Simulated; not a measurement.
ZnSiP2: response to strain

The parent structure is ZnSiP₂ in the chalcopyrite structure (space group I-42d, No. 122; a = 5.4187 Å, c = 10.5394 Å). Axes: x, y, z lie along a, b, c of the conventional cell.

Strains are applied to the cell and any free atomic positions relax; under biaxial strain the out-of-plane vector relaxes too; under stress the whole cell relaxes.

Levels (PAW): PBE (420 eV, no spin-orbit coupling); r2SCAN (500 eV, no spin-orbit coupling).

The base cell above is that of PBE; each level relaxes its own structures.

Notes on the quantities. energy relative to the base: free energy F.

```csv
case,"energy relative to the base, PBE","energy relative to the base, r2SCAN"
"biaxial strain −3.56 %, plane normal [001], relaxed out of plane",+23 meV/atom,(withheld)
isotropic strain +3.93 %,+62 meV/atom,+67 meV/atom
uniaxial strain ε_xx = +5.37 %,+22 meV/atom,(withheld)
uniaxial strain ε_zz = −2.25 %,+4.1 meV/atom,(withheld)
uniaxial strain ε_zz = −0.49 %,+0.2 meV/atom,+0.2 meV/atom
"uniaxial stress, 8 GPa compression along z",+69 meV/atom,+54 meV/atom
tensor shear ε_xy = +1.74 %,+4.9 meV/atom,+5.4 meV/atom
"strain tensor (xx, yy, zz, yz, xz, xy) = (−0.18, +1.11, −0.25, +0.55, +0.74, −0.27) %",+2.3 meV/atom,(withheld)
```

**Question.** What belongs in the blanks?

**Answer.** 
- biaxial strain −3.56 %, plane normal [001], relaxed out of plane, energy relative to the base, r2SCAN: +24 meV/atom
- uniaxial strain ε_xx = +5.37 %, energy relative to the base, r2SCAN: +24 meV/atom
- uniaxial strain ε_zz = −2.25 %, energy relative to the base, r2SCAN: +4.5 meV/atom
- strain tensor (xx, yy, zz, yz, xz, xy) = (−0.18, +1.11, −0.25, +0.55, +0.74, −0.27) %, energy relative to the base, r2SCAN: +2.5 meV/atom

The two levels differ by at most about 15 meV/atom. They disagree on the order of uniaxial stress, 8 GPa compression along z and isotropic strain +3.93 %.

Stability under load was not tested beyond the relaxation.
